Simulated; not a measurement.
A computed series for Se: pressure series

Start from Se (space group P3_121, No. 152; made of chains).

```xyz
3
Lattice="4.5066 0.0000 0.0000 -2.2533 3.9028 0.0000 0.0000 0.0000 4.9888" Properties=species:S:1:pos:R:3 pbc="T T T"
Se     0.9774     0.0000     4.1574
Se    -0.4887     0.8465     0.8315
Se     1.7646     3.0563     2.4944
```

Cell and atoms are relaxed at each pressure.

The values are results of DFT with r2SCAN, PAW potentials and a 500 eV plane-wave cutoff, scalar-relativistic without spin-orbit coupling, earlier PAW set, not measurements.

```
variant           smallest direct gap  c/a ratio     density
----------------  -------------------  ---------  ----------
base                          1.55 eV      1.107  4.48 g/cm³
pressure 0.3 GPa              1.46 eV      1.127  4.62 g/cm³
pressure 0.7 GPa              1.35 eV      1.150  4.77 g/cm³
pressure 1.5 GPa              1.18 eV      1.186  5.00 g/cm³
pressure 3 GPa                0.92 eV      1.235  5.34 g/cm³
pressure 5 GPa                0.66 eV      1.282  5.66 g/cm³
pressure 7.5 GPa              0.45 eV      1.323  5.97 g/cm³
pressure 10 GPa               0.31 eV      1.353  6.22 g/cm³
```

From pressure 5 GPa on, the axis ratios lie over 15 % from the base's, so the cell there is far from its starting form. Load acts through the strain it causes; cell and atoms are relaxed under it. Stability against distortions was not tested. No other phases were tried under pressure. No dispersion term is included, though the crystal is made of layers, chains or molecules, so its spacings can come out too wide.
